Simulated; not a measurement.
**TeO₂ (P4₁2₁2, No. 92)**

Level of theory: LDA (plane waves, PAW).

Numerical settings: plane-wave cutoff 520 eV, 8×8×6 k mesh (along the axes of the cell as run), Fermi–Dirac smearing 0.01 eV, scalar-relativistic PAW data made under PBE.

Cell (relaxed at this level):

```cif
data_O8Te4
_chemical_formula_sum 'Te4 O8'
_space_group_name_H-M_alt 'P 1'
_space_group_IT_number 1
_cell_length_a 4.74384
_cell_length_b 4.74384
_cell_length_c 7.37262
_cell_angle_alpha 90.000
_cell_angle_beta 90.000
_cell_angle_gamma 90.000
loop_
_space_group_symop_operation_xyz
  'x, y, z'
loop_
_atom_site_label
_atom_site_type_symbol
_atom_site_fract_x
_atom_site_fract_y
_atom_site_fract_z
_atom_site_occupancy
Te1 Te 0.51301 0.48699 0.75000 1
Te2 Te 0.98699 0.98699 0.50000 1
Te3 Te 0.48699 0.51301 0.25000 1
Te4 Te 0.01301 0.01301 0.00000 1
O1 O 0.24818 0.13965 0.80640 1
O2 O 0.36035 0.74818 0.05640 1
O3 O 0.75182 0.86035 0.30640 1
O4 O 0.63965 0.25182 0.55640 1
O5 O 0.74818 0.36035 0.94360 1
O6 O 0.86035 0.75182 0.69360 1
O7 O 0.25182 0.63965 0.44360 1
O8 O 0.13965 0.24818 0.19360 1
```

For TeO₂ (P4₁2₁2, No. 92), the band gap is 2.92 eV and the smallest direct gap on the k points sampled comes out as 3.05 eV. The direct gap at Γ is 3.70 eV.

Note: the volume lies 6 % below that of the published cell.

Spin–orbit coupling is not included.

Static lattice: no zero-point or thermal effects.

Cost on a shared machine: around 6 core-minutes (rough).
